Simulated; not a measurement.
Response to strain in Cu3SbS4

Take Cu₃SbS₄ (space group I-42m, No. 121) as the base.

Space group I-42m (No. 121); a = 5.3398 Å, b = 5.3398 Å, c = 10.6351 Å, α = 90.00°, β = 90.00°, γ = 90.00°

```csv
atom,site,symmetry,x,y,z
S,8i,..m,0.2329,0.2329,0.3662
Sb,2a,-42m,0.0000,0.0000,0.0000
Cu,4d,-4..,0.0000,0.5000,0.2500
Cu,2b,-42m,0.0000,0.0000,0.5000
```
(The calculation used a cell of 8 atoms; values per cell refer to that cell.)

Strains are applied to the cell and any free atomic positions relax.

Method: PBEsol (PAW, no spin-orbit coupling).

Notes on the quantities. energy relative to the base: free energy F.

```csv
isotropic strain (%),energy relative to the base (meV/atom)
-3,43.7
-2.25,?
-1.5,10.3
-0.75,2.5
0,0.0
```

### Question
Fit ΔE = Aε² + Bε³ (ε in %) to the rows shown and predict the withheld row.

### Answer
Least squares on the printed values gives A = 4.30 and B = -0.18 meV/atom (largest residual 0.0 meV/atom); this predicts 23.9 meV/atom, and the run gives 23.8 meV/atom, in agreement.

No phonon test of stability was made. All final runs are without spin polarisation.
